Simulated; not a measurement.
BAs: response to strain

Start from BAs in the zinc blende structure (space group F-43m, No. 216; a = 4.809 Å). Axes: x, y, z lie along the cube axes.

Strains are applied to the cell and any free atomic positions relax; under biaxial strain the out-of-plane vector relaxes too.

All numbers come from plane-wave PAW DFT at the PBE level (unnamed code 420 eV), spin-orbit coupling left out.

Candidates:
(a) biaxial strain +1.25 %, plane normal [111], relaxed out of plane
(b) biaxial strain +0.83 %, plane normal [111], relaxed out of plane
(c) biaxial strain −1.25 %, plane normal [111], relaxed out of plane
(d) biaxial strain −1.67 %, plane normal [111], relaxed out of plane

Problem. Order them by out-of-plane strain, lowest first.

Solution. (a) biaxial strain +1.25 %, plane normal [111], relaxed out of plane (-0.26 %), (b) biaxial strain +0.83 %, plane normal [111], relaxed out of plane (-0.17 %), (c) biaxial strain −1.25 %, plane normal [111], relaxed out of plane (+0.28 %), (d) biaxial strain −1.67 %, plane normal [111], relaxed out of plane (+0.37 %)

No phonon test of stability was made.
